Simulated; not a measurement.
# SrScO2F (model structure, started from the SrVO2H type, P4/mmm, No. 123, 5 atoms in the cell): smallest direct gap on the k points sampled by level of theory

No measured value is used here.

```csv
level (code),value (eV)
LDA,3.53
PBEsol,3.63
r²SCAN,4.29
r²SCAN+SOC,4.27
dielectric-dependent PBEsol hybrid,5.99
HSE06,5.35
HSE06+SOC,5.33
```

At these levels the smallest gap is indirect and lower: LDA 3.13, PBEsol 3.22, r²SCAN 3.87, r²SCAN+SOC 3.86, dielectric-dependent PBEsol hybrid 5.50, HSE06 4.86, HSE06+SOC 4.86 eV. Computed values are for a static lattice. Spin–orbit coupling is included only where a level's name says +SOC; with heavier elements it mostly lowers gaps and can invert bands.  The dielectric-dependent PBEsol hybrid took an exact-exchange fraction of 0.253 (1/ε∞ as computed). Values are at the PBEsol cell. Cutoffs and k meshes differ between the levels. The program's density-functional and Hartree–Fock values are scalar-relativistic unless marked +SOC, with PAW data made under PBE.

A model structure was made by putting elements into a prototype or built by hand; it is no filed structure, need not be a known phase, and can be a saddle point held by its symmetry.

The program is a quantum-chemistry and plane-wave code.
